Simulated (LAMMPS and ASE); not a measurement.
Interatomic potentials scored against PBE on 5 thermal frames of Pd (fcc), 32 atoms, from DFT MD at 300 K and 7 GPa (started from the crystal; by its diffusion the run was solid).

Reference: DFT, PBE, plane waves, the unnamed code's default PAW set, run with the unnamed code on a 2x2x2 k-point mesh shifted by half a step, whose own sampling error enters the misses (most for metals); rms force 0.50 eV/Å, static pressure 7.0 GPa, which carries the basis error of a finite cutoff. Potentials ran in LAMMPS and ASE. The MPtrj networks were trained on PBE and PBE+U, and their training set holds relaxations of crystals, many of these compositions among them. Potentials trained on another functional, or fitted to measurement, also carry the gap between that and the reference.

- MEAM library.meam-Pd: classical MD, LAMMPS pair style meam, file library.meam (library.meam-Pd)
- CHGNet r2SCAN: CHGNet transfer-learned on r2SCAN data
- EMT: effective-medium theory as shipped with ASE
- fitted Lennard-Jones: Lennard-Jones 12-6 pair potential, with sigma and epsilon fitted to these very forces
- CHGNet 0.3.0: CHGNet 0.3.0, trained on MPtrj (PBE and PBE+U)
- EAM-type universal-3 set of Foiles, Baskes and Daw: classical MD, LAMMPS pair style eam, the elements' _u3.eam files (universal-3 set of Foiles, Baskes and Daw)
- SevenNet-0: SevenNet-0, trained on MPtrj
- SevenNet-l3i5: SevenNet-l3i5, trained on MPtrj

**Question.** Which of these can stand in for the reference forces here, and which do worse than predicting no force at all?

**Answer.** Best of all: fitted Lennard-Jones, 10 % of the rms force. Best of those that run as cheap classical or fitted potentials: fitted Lennard-Jones, 10 %. Within 20 %: fitted Lennard-Jones, SevenNet-l3i5. Worse than zero force: none. All, as per cent of the rms force: fitted Lennard-Jones 10, SevenNet-l3i5 12, SevenNet-0 26, CHGNet 0.3.0 28, EMT 29, MEAM library.meam-Pd 30, EAM-type universal-3 set of Foiles, Baskes and Daw 34, CHGNet r2SCAN 67.

Caution: the potential MEAM library.meam-Pd is a first-neighbour MEAM set with a 4 Å cutoff, used here without a parameter file and away from the static properties it was fitted to.
